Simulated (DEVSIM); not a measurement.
Device: TiN/HfO2/p-Ge capacitor, at 300 K.

| layer (left to right) | material | thickness (nm) | Na (cm⁻³) |
|---|---|---|---|
| 1 | HfO2 | 10.0 | - |
| 2 | Ge | 4400 | 1.8e16 |

Metal gate on the left, work function 4.7 eV. Fixed charge at the semiconductor interface -5.4e11 cm⁻² (in units of +e); no interface traps.

Constants are typed, rounded textbook-type inputs, not results; the design itself was drawn at random and stands for no fabricated device. Values at 300 K; Nc and Nv go as T^1.5, mobilities as T to minus their exponent, the gap by Varshni's rule with the affinity fixed.

```csv
parameter,HfO2,Ge
gap (eV),5.7,0.664
affinity (eV),2.5,4
permittivity,22,16
Nc (cm⁻³),-,1.04e19
Nv (cm⁻³),-,6e18
Varshni α (eV/K),-,0.000477
Varshni β (K),-,235
```

Model (solved in DEVSIM): 1D Poisson equation in equilibrium, Boltzmann statistics, complete ionisation; no quantum confinement or tunnelling. Metal contacts follow the ideal Schottky-Mott rule: no Fermi-level pinning, no interface dipoles.

Base results: threshold voltage (band bending 2φF) (V) 0.61; minimum of the low-frequency capacitance (μF/cm²) 0.0928; flat-band voltage (V) 0.23.

### Question
What follows from this one change: substrate doping 1.8e+16 → 1.8e+15 cm^-3?

### Answer
threshold voltage (band bending 2φF) 0.61 → 0.53 V; minimum of the low-frequency capacitance 0.0928 → 0.0407 μF/cm²; flat-band voltage 0.23 → 0.29 V.

### Question
What follows from this one change: gate work function 4.7 → 4.55 eV?

### Answer
threshold voltage (band bending 2φF) 0.61 → 0.46 V; minimum of the low-frequency capacitance little changed (0.0928 μF/cm²); flat-band voltage 0.23 → 0.08 V.

### Question
What follows from this one change: fixed charge -5.4e+11 → 7.35e+11 cm^-2?

### Answer
threshold voltage (band bending 2φF) 0.61 → 0.50 V; minimum of the low-frequency capacitance little changed (0.0924 μF/cm²); flat-band voltage 0.23 → 0.13 V.
